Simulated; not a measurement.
**Effective masses and thermopower of BN (R3m)**

```
CELL_PARAMETERS angstrom
      1.25001     0.72169     3.18721
     -1.25001     0.72169     3.18721
      0.00000    -1.44339     3.18721
ATOMIC_POSITIONS crystal
  B  0.99977 0.99977 0.99977
  N  0.33266 0.33266 0.33266
```

Computed with PBEsol+D3BJ, rigid bands (plane waves, PAW, scalar-relativistic). Cell: cell and atoms relaxed with PBEsol+d3bj.

| Quantity | Value |
|---|---|
| band gap | 3.97 eV |
| electron conductivity mass (300 K, dilute) | 0.43 (x), 0.43 (y), 0.77 (z) mₑ |
| hole conductivity mass (300 K, dilute) | 0.67 (x), 0.67 (y), 3.3 (z) mₑ |
| effective density of states N_c (300 K) | 5.2e19 cm⁻³ |
| effective density of states N_v (300 K) | 3.6e20 cm⁻³ |
| density-of-states mass, electrons | 1.62 mₑ |
| density-of-states mass, holes | 5.9 mₑ |
| Seebeck coefficient, n-type 1e19 cm⁻³, 300 K | -361 μV/K |
| best n-type power factor at 300 K for τ = 10 fs (best axis; densities from 1e16 to 1e21 cm⁻³ tried, whether or not they can be reached) | 21 μW/(cm·K²) at 3e20 cm⁻³ |
| Seebeck coefficient, p-type 1e19 cm⁻³, 300 K | 500 μV/K |
| best p-type power factor at 300 K for τ = 10 fs (best axis; densities from 1e16 to 1e21 cm⁻³ tried, whether or not they can be reached) | 54 μW/(cm·K²) at 3e20 cm⁻³ |

Rigid bands; masses and Seebeck coefficients take one relaxation time τ for all states and one kind of carrier; polarons and phonon drag are left out. Spin-orbit coupling is left out. Geometry: cell and atoms relaxed with PBEsol+D3(BJ).

Computed structure, not matched to a measured one here, so possibly hypothetical: BN (R3m).
